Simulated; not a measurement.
**Alloy series in HfO2**

Start from HfO2 in the fluorite structure (space group Fm-3m, No. 225).

HfO2 has the cubic space group Fm-3m (No. 225), the fluorite structure, Pearson symbol cF12. Lattice parameters: a = 5.0981 Å, b = 5.0981 Å, c = 5.0981 Å, α = 90.00°, β = 90.00°, γ = 90.00°. Hf on 4a sees 8 O at 2.208 Å (cubic). O on 8c sees 4 Hf at 2.208 Å (tetrahedral). (Neighbours: up to the widest gap in distance over summed covalent radii, below 1.35, at either atom; cation-cation and far metal-metal contacts left out.)
(The calculation used a cell of 3 atoms; values per cell refer to that cell.)

The other end (x = 1) is ZrO₂ in the fluorite structure (space group Fm-3m, No. 225): 11.16 Å³/atom, gap 3.32 eV; this end may not be an ambient phase.

Zr replaces a fraction x of Hf; each row is one arrangement (x, atoms in the cell, starting space group or random), fully relaxed.

Level of theory: PBE (plane waves to 420 eV, PAW, spin-orbit coupling left out), earlier PAW set.

```json
[
 {"Zr fraction x": "0", "volume per atom (Å³/atom)": "11.042"},
 {"Zr fraction x": "0.25 (C2/m, 12 atoms)", "volume per atom (Å³/atom)": "11.071"},
 {"Zr fraction x": "0.333 (Immm, 9 atoms)", "volume per atom (Å³/atom)": "11.081"},
 {"Zr fraction x": "0.333 (P-3m1, 9 atoms)", "volume per atom (Å³/atom)": "11.080"},
 {"Zr fraction x": "0.5 (I4_1/amd, 12 atoms)", "volume per atom (Å³/atom)": "?"},
 {"Zr fraction x": "0.75 (I4/mmm, 12 atoms)", "volume per atom (Å³/atom)": "11.129"},
 {"Zr fraction x": "0.75 (P4/mmm, 12 atoms)", "volume per atom (Å³/atom)": "11.129"},
 {"Zr fraction x": "0.75 (Pmmm, 12 atoms)", "volume per atom (Å³/atom)": "11.129"},
 {"Zr fraction x": "1", "volume per atom (Å³/atom)": "11.158"}
]
```

Question: Fit V(x) = (1 − x) V(0) + x V(1) − b x(1 − x) with the ends held (b = 0 is Vegard's rule) to the rows shown and predict the withheld row.

Answer: Least squares on the printed values gives b = 0.00 Å³/atom, against 11.100 Å³/atom from the straight line alone (largest residual 0.001 Å³/atom); this predicts 11.100 Å³/atom, and the run gives 11.100 Å³/atom, in agreement.

Each cell is one ordered arrangement of few atoms, which overstates ordering effects compared with a random alloy. With Hf present, leaving out spin-orbit coupling can change the band edges. No phonon test of stability was made. This is not the structure that HfO2 has at room temperature and ambient pressure. This is not the structure that ZrO2 has at room temperature and ambient pressure.

The program is a quantum-chemistry and plane-wave code.
